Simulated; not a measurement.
The parent structure is HfO$_{2}$ in the fluorite structure (space group Fm-3m, No. 225).

```
CELL_PARAMETERS angstrom
      0.00000     2.52188     2.52188
      2.52188     0.00000     2.52188
      2.52188     2.52188     0.00000
ATOMIC_POSITIONS crystal
  Hf 0.00000 0.00000 0.00000
  O  0.25000 0.25000 0.25000
  O  0.75000 0.75000 0.75000
```

Cartesian axes are those of the cell as printed.

Method: PBEsol/PAW, scalar-relativistic without spin-orbit coupling.

Strains are applied to the cell and any free atomic positions relax; under biaxial strain the out-of-plane vector relaxes too.

One change was made to it. Results:

| quantity | base | after |
|---|---|---|
| band gap | 3.69 eV | 3.55 eV |
| volume per atom | 10.69 Å³ | 10.87 Å³ |

### Question
What was done to the base?
A. biaxial strain +1.50 %, plane normal [001], relaxed out of plane
B. biaxial strain +2.50 %, plane normal [001], relaxed out of plane
C. biaxial strain +1.00 %, plane normal [001], relaxed out of plane
D. biaxial strain +2.00 %, plane normal [001], relaxed out of plane
E. biaxial strain −2.00 %, plane normal [001], relaxed out of plane

### Answer
C, biaxial strain +1.00 %, plane normal [001], relaxed out of plane. For comparison, the volume per atom in the other runs: biaxial strain +1.50 %, plane normal [001], relaxed out of plane gives 10.96 Å³; biaxial strain −2.00 %, plane normal [001], relaxed out of plane gives 10.35 Å³; biaxial strain +2.00 %, plane normal [001], relaxed out of plane gives 11.05 Å³; biaxial strain +2.50 %, plane normal [001], relaxed out of plane gives 11.14 Å³.

With Hf present, leaving out spin-orbit coupling can change the band edges. No phonon test of stability was made. This is not the structure that HfO2 has at room temperature and ambient pressure.
